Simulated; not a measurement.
# The (111)B surface of zinc-blende GaAs (in the relaxation like top atoms buckled by 0.3 Å), As-terminated, 2x2 with 3 OH on 4 top atoms (bottom of the slab: 3 H on 4 bottom sites)

Level of theory: PBE (plane waves to 420 eV, PAW).

Slab: 41 atoms, 14.8 Å thick at the start with caps and adatoms; k 3x3x1, smearing 0.025 eV, dipole-corrected; 8 atoms held, the rest relaxed; no symmetry held; no spin, no spin-orbit, no U. It is one candidate, not shown to be the stable structure of the face.

```
Quantity                                                                 Result
-----------------------------------------------  ------------------------------
gap of the slab on its k-mesh                                           0.60 eV
highest filled level below the top vacuum level                         5.05 eV
energy released by relaxation                                           1.60 eV
cost                                             around 60 core-minutes (rough)
```
